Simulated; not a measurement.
Take NaI in the rock salt structure (space group Fm-3m, No. 225; a = 6.528 Å) as the base. Axes: x, y, z lie along the cube axes.

All numbers come from DFT with PBE, PAW potentials and a 420 eV plane-wave cutoff, scalar-relativistic without spin-orbit coupling.

For the base:

- Pressure: 0.1 kbar
- Band gap: 3.58 eV
- Valence-band top at Γ: 0.00, 0.00, 0.00 eV
- Electron mass: 0.27 mₑ (at Γ)

Modification: uniaxial strain ε_zz = +1.00 %, all other strain components held at zero; the atoms relax in the strained cell.

**Question.** Predict the new pressure.

**Answer.** The pressure (mean of the normal stresses, compression positive) decreases by 1.44 kbar to -1.4 kbar.

**Question.** What does the calculation give for the band gap after the change?

**Answer.** The band gap drops by 0.033 eV to 3.54 eV.

**Question.** What does the calculation give for the valence-band top at Γ after the change?

**Answer.** The valence-band top at Γ (three highest levels, from the VBM) goes from 0.00, 0.00, 0.00 eV to 0.00, -0.01, -0.01 eV.

**Question.** How does this affect the electron mass?

**Answer.** The electron mass stays 0.27 mₑ (at Γ).

Spin-orbit coupling, missing from the scalar runs, can matter with I. Effective masses come from finite differences of ±0.01 Å⁻¹. Whether these cells are dynamically stable was not tested.
